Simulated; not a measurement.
Input for Si0.25Ge0.75 (zinc blende type, (110) cell of 16 atoms) strained to Si (held in plane at the lattice of Si; the alloy is one fixed pattern in a 16-atom cell, repeated, and so ordered):

Input:
```yaml
crystal:
  lattice:
    - [7.738084404, 0.0, 0.0]
    - [0.0, 10.934699417, 0.0]
    - [0.0, 0.0, 4.130573861]
  atoms:
    - { symbol: Ge, position: [0.0, 0.0, 0.0] }
    - { symbol: Ge, position: [0.0, 0.5, 0.0] }
    - { symbol: Ge, position: [0.5, 0.0, 0.0] }
    - { symbol: Ge, position: [0.5, 0.5, 0.0] }
    - { symbol: Ge, position: [0.25, 0.125, 0.0] }
    - { symbol: Ge, position: [0.25, 0.625, 0.0] }
    - { symbol: Ge, position: [0.75, 0.125, 0.0] }
    - { symbol: Si, position: [0.75, 0.625, 0.0] }
    - { symbol: Si, position: [0.25, 0.25, 0.5] }
    - { symbol: Ge, position: [0.25, 0.75, 0.5] }
    - { symbol: Si, position: [0.75, 0.25, 0.5] }
    - { symbol: Ge, position: [0.75, 0.75, 0.5] }
    - { symbol: Ge, position: [0.0, 0.375, 0.5] }
    - { symbol: Ge, position: [0.0, 0.875, 0.5] }
    - { symbol: Ge, position: [0.5, 0.375, 0.5] }
    - { symbol: Si, position: [0.5, 0.875, 0.5] }
basis:
  ecutwfc: 420
  ecutrho_ratio: 4
  xc_grid: 2
kpoints:
  mp_grid: { grid: [4, 3, 8] }
hamiltonian:
  xc: pbe
  dispersion: none
  pseudopotentials: { kind: paw }
scf:
  n_extra_bands: 16
  occupations: { method: fermi_dirac, width: 0.01 }
output:
  forces: true
  stress: true
  eigenstates:
    kpoints:
      - [0, 0, 0]
      - [0, 0, 0.5]
      - [0.5, 0.5, 0]
      - [0.5, 0, 0]
      - [0, 0.5, 0]
      - [0, 0, 0.15]
      - [0.0, 0.0, 0.0]
      - [0.0, 0.0, 0.045455]
      - [0.0, 0.0, 0.090909]
      - [0.0, 0.0, 0.136364]
      - [0.0, 0.0, 0.181818]
      - [0.0, 0.0, 0.227273]
      - [0.0, 0.0, 0.272727]
      - [0.0, 0.0, 0.318182]
      - [0.0, 0.0, 0.363636]
      - [0.0, 0.0, 0.409091]
      - [0.0, 0.0, 0.454545]
      - [0.0, 0.0, 0.5]
      - [0.1, 0.0, 0.5]
      - [0.2, 0.0, 0.5]
      - [0.3, 0.0, 0.5]
      - [0.4, 0.0, 0.5]
      - [0.5, 0.0, 0.5]
      - [0.5, 0.0, 0.454545]
      - [0.5, 0.0, 0.409091]
      - [0.5, 0.0, 0.363636]
      - [0.5, 0.0, 0.318182]
      - [0.5, 0.0, 0.272727]
      - [0.5, 0.0, 0.227273]
      - [0.5, 0.0, 0.181818]
      - [0.5, 0.0, 0.136364]
      - [0.5, 0.0, 0.090909]
      - [0.5, 0.0, 0.045455]
      - [0.5, 0.0, 0.0]
      - [0.416667, 0.0, 0.0]
      - [0.333333, 0.0, 0.0]
      - [0.25, 0.0, 0.0]
      - [0.166667, 0.0, 0.0]
      - [0.083333, 0.0, 0.0]
      - [0.0, 0.0, 0.0]
      - [0.0, 0.125, 0.0]
      - [0.0, 0.25, 0.0]
      - [0.0, 0.375, 0.0]
      - [0.0, 0.5, 0.0]
      - [0.0, 0.5, 0.041667]
      - [0.0, 0.5, 0.083333]
      - [0.0, 0.5, 0.125]
      - [0.0, 0.5, 0.166667]
      - [0.0, 0.5, 0.208333]
      - [0.0, 0.5, 0.25]
      - [0.0, 0.5, 0.291667]
      - [0.0, 0.5, 0.333333]
      - [0.0, 0.5, 0.375]
      - [0.0, 0.5, 0.416667]
      - [0.0, 0.5, 0.458333]
      - [0.0, 0.5, 0.5]
      - [0.083333, 0.5, 0.5]
      - [0.166667, 0.5, 0.5]
      - [0.25, 0.5, 0.5]
      - [0.333333, 0.5, 0.5]
      - [0.416667, 0.5, 0.5]
      - [0.5, 0.5, 0.5]
      - [0.5, 0.5, 0.458333]
      - [0.5, 0.5, 0.416667]
      - [0.5, 0.5, 0.375]
      - [0.5, 0.5, 0.333333]
      - [0.5, 0.5, 0.291667]
      - [0.5, 0.5, 0.25]
      - [0.5, 0.5, 0.208333]
      - [0.5, 0.5, 0.166667]
      - [0.5, 0.5, 0.125]
      - [0.5, 0.5, 0.083333]
      - [0.5, 0.5, 0.041667]
      - [0.5, 0.5, 0.0]
      - [0.416667, 0.5, 0.0]
      - [0.333333, 0.5, 0.0]
      - [0.25, 0.5, 0.0]
      - [0.166667, 0.5, 0.0]
      - [0.083333, 0.5, 0.0]
      - [0.0, 0.5, 0.0]
      - [0.5, 0.0, 0.0]
      - [0.5, 0.125, 0.0]
      - [0.5, 0.25, 0.0]
      - [0.5, 0.375, 0.0]
      - [0.5, 0.5, 0.0]
      - [0.0, 0.5, 0.5]
      - [0.0, 0.4, 0.5]
      - [0.0, 0.3, 0.5]
      - [0.0, 0.2, 0.5]
      - [0.0, 0.1, 0.5]
      - [0.0, 0.0, 0.5]
      - [0.5, 0.0, 0.5]
      - [0.5, 0.125, 0.5]
      - [0.5, 0.25, 0.5]
      - [0.5, 0.375, 0.5]
      - [0.5, 0.5, 0.5]
    e_range: [-5.0, 12.0]
    localisation: true
relax:
  f_tol: 0.015
  max_steps: 60
  cell: { fix: [a, b, angles], stress_tol: 0.05 }
```

Method: PBE (plane waves to 420 eV, PAW). Scalar-relativistic, without spin–orbit coupling. Its k-point mesh 4×3×8, Fermi–Dirac width 0.01 eV.

Write the closing report of this run, without the band table and long remarks, to eight decimals at most.


```
SCF converged after 5 iterations
Free energy (F): -54082.265953 eV
Harris-Foulkes:  -54082.265953 eV  (|F-HF|=1.46e-10)
Internal energy: -54082.265293 eV  (E = F + TS)
E sigma→0 (E₀):  -54082.265623 eV
Entropy (-TS):   -0.000659 eV (-0.041 meV/atom)
Fermi energy:    8.338552 eV
--- Per-component energies (eV) ---
  E_band       = -1782.828709
  E_kinetic    = 1503.415739
  E_local      = -31260.267160  (includes V_loc(G=0)·N_el)
  E_nonlocal   = 5130.111391
  E_hartree    = 13789.978649
  E_xc         = -1129.830302
  E_vxc        = -965.414789  (∫ρ·V_xc dr)
  E_paw        = -26292.299821  (= ΣΔE_a)
  E_vpaw       = -3770.635374  (= ΣTr[D̂ρ^β])
  E_aug_tail   = 0.003882  (compensation charges beyond the density's cutoff)
  E_ewald      = -15823.377671
  E_smearing   = -0.000659  (= −TS)
  E_closure    = 0.000000  (closes the sum)
  Σ components = -54082.265953   (vs F -54082.265953, Δ=0.00e0)
--- Forces (eV/Å), atoms counted from 1 ---
  atom   1  Ge    -0.00009120     0.00032700     0.00000000
  atom   2  Ge     0.00068035    -0.00050599     0.00000000
  atom   3  Ge     0.00115207    -0.00120281     0.00000000
  atom   4  Ge    -0.00054891     0.00168450     0.00000000
  atom   5  Ge     0.00030737     0.00012378     0.00000000
  atom   6  Ge    -0.00082831     0.00102959     0.00000000
  atom   7  Ge     0.00025984     0.00312498     0.00000000
  atom   8  Si     0.00081047     0.00039172     0.00000000
  atom   9  Si     0.00025265    -0.00583640     0.00000000
  atom  10  Ge    -0.00090161     0.00049190     0.00000000
  atom  11  Si    -0.00117083    -0.00114921     0.00000000
  atom  12  Ge     0.00012380    -0.00177612     0.00000000
  atom  13  Ge     0.00054872     0.00056341     0.00000000
  atom  14  Ge    -0.00189226     0.00134672     0.00000000
  atom  15  Ge    -0.00040968     0.00090143     0.00000000
  atom  16  Si     0.00170851     0.00048580     0.00000000
  max |Σ_I F_I| component: 9.74e-7 eV/Å
--- Stress (GPa, compression-positive) ---
        7.009684      -0.001687       0.000000
       -0.001687       5.301961       0.000000
        0.000000       0.000000       0.001684
  P = ⅓ Tr σ = 4.1044 GPa (41.044 kbar)
--- Relaxed structure (4 steps of the walk, 4 accepted, 1 SCFs on fresh bases) ---
  F+E_penalty+E_count = -54082.26595278 eV   max|allowed force component| = 5.836e-3 eV/Å   (the final SCF, on the basis selected at the relaxed cell)
  cell:  # Å, volume = 346.4258 Å³
    - [7.73808440, 0.0, 0.0]
    - [0.0, 10.93469942, 0.0]
    - [0.0, 0.0, 4.09420869]
  atoms:
    - { symbol: Ge, position: [-0.00073654, 4.10091444e-5, 0.0] }
    - { symbol: Ge, position: [-0.00380520, 0.49867536, 0.0] }
    - { symbol: Ge, position: [0.50082996, -0.00518234, 0.0] }
    - { symbol: Ge, position: [0.50386309, 0.49728574, 0.0] }
    - { symbol: Ge, position: [0.25180816, 0.13050816, 0.0] }
    - { symbol: Ge, position: [0.25121447, 0.62738590, 0.0] }
    - { symbol: Ge, position: [0.74824044, 0.13094999, 0.0] }
    - { symbol: Si, position: [0.74878468, 0.62674867, 0.0] }
    - { symbol: Si, position: [0.25069654, 0.24847484, 0.5] }
    - { symbol: Ge, position: [0.25394988, 0.75051865, 0.5] }
    - { symbol: Si, position: [0.74930930, 0.24746670, 0.5] }
    - { symbol: Ge, position: [0.74590319, 0.74509473, 0.5] }
    - { symbol: Ge, position: [-0.00098354, 0.37372674, 0.5] }
    - { symbol: Ge, position: [-0.00181750, 0.87736537, 0.5] }
    - { symbol: Ge, position: [0.50096705, 0.37389077, 0.5] }
    - { symbol: Si, position: [0.50177601, 0.87704972, 0.5] }
```

Cost: roughly 850 s of processor time, on 4 threads.
